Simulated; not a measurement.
Nb on the Hf site + O interstitial in monoclinic HfO2 (the name describes the start): one set of geometries, relaxed with PBE, evaluated (PAW, plane waves to 420 eV, 500 eV under r2SCAN) with PBE, r2SCAN.

Details: 96-site cell; 2×2×2 shifted k-points; start: the Hf site; void 2.45 Å away; charged states image-corrected; Hf, Nb and O2 references for r2SCAN relaxed with r2SCAN itself; no spin–orbit coupling; not converged in cell size; relaxed from one start, so a lower configuration may exist; flagged in the runs: a host whose relaxation on this sampling wasn't shown to rest, a strain field that reaches the edge of the cell.

| quantity | PBE | r2SCAN |
|---|---|---|
| host gap (eV) | 4.04 | ___ |
| ε(+1/0) above the VBM (eV), not thermodynamic with PBE | 1.28 | ___ |
| ε(0/−1) above the VBM (eV), not thermodynamic with PBE | 0.82 | ___ |
| neutral formation energy against hcp Hf, bcc Nb, O2 molecule in a box (eV) | 3.59 | ___ |
| largest moment on one atom at charge 0 (μB) | 0.48 | ___ |

Given the lower rungs, what does r2SCAN give?


- host gap (eV), r2SCAN: 4.54
- ε(+1/0) above the VBM (eV), r2SCAN: 1.48 (not thermodynamic with r2SCAN either, since it lies above ε(0/−1))
- ε(0/−1) above the VBM (eV), r2SCAN: 1.09 (likewise not thermodynamic: the neutral state is never the most stable)
- neutral formation energy against hcp Hf, bcc Nb, O2 molecule in a box (eV), r2SCAN: 3.60
- largest moment on one atom at charge 0 (μB), r2SCAN: 0.53

The program is a quantum-chemistry and plane-wave code.
